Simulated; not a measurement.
Start of a relaxation of Co-slab on hBN (a run towards one local minimum of the spacing) (the planes next to the gap being B/N below and Co above; layers strained to one cell; started ferromagnetic):

```yaml
crystal:
  lattice:
    - [2.50882, 0.00000, 0.00000]
    - [-1.25441, 2.17270, 0.00000]
    - [0.00000, 0.00000, 27.08500]
  atoms:
    - { symbol: B, position: [0.33333, 0.66667, 0.35075] }
    - { symbol: N, position: [0.66667, 0.33333, 0.35075] }
    - { symbol: Co, position: [0.66667, 0.33333, 0.42828], spin: 1.7 }
    - { symbol: Co, position: [0.33333, 0.66667, 0.50194], spin: 1.7 }
    - { symbol: Co, position: [0.66667, 0.33333, 0.57560], spin: 1.7 }
    - { symbol: Co, position: [0.33333, 0.66667, 0.64925], spin: 1.7 }
```

Computed with PBE+D3(BJ) (plane waves to 420 eV, PAW). No spin–orbit coupling. Its k-point mesh 21×21×1, Fermi–Dirac width 0.05 eV. A dipole correction is on.

Held fixed: the whole cell; x and y of atoms 5, 6 are held; free forces relaxed under 0.012 eV/Å.

### Question
What does it relax into, and how much energy is released?

### Answer
The energy falls by 0.114 eV, and the end has space group P3m1, which the start had and the run cannot lower; the largest move of an atom within the cell is 0.126 Å (B1).

```yaml
crystal:
  lattice:
    - [2.50882, 0.00000, 0.00000]
    - [-1.25441, 2.17270, 0.00000]
    - [0.00000, 0.00000, 27.08500]
  atoms:
    - { symbol: B, position: [0.33333, 0.66667, 0.35539] }
    - { symbol: N, position: [0.66667, 0.33333, 0.35087] }
    - { symbol: Co, position: [0.66667, 0.33333, 0.42929], spin: 1.7 }
    - { symbol: Co, position: [0.33333, 0.66667, 0.50009], spin: 1.7 }
    - { symbol: Co, position: [0.66667, 0.33333, 0.57478], spin: 1.7 }
    - { symbol: Co, position: [0.33333, 0.66667, 0.64615], spin: 1.7 }
```
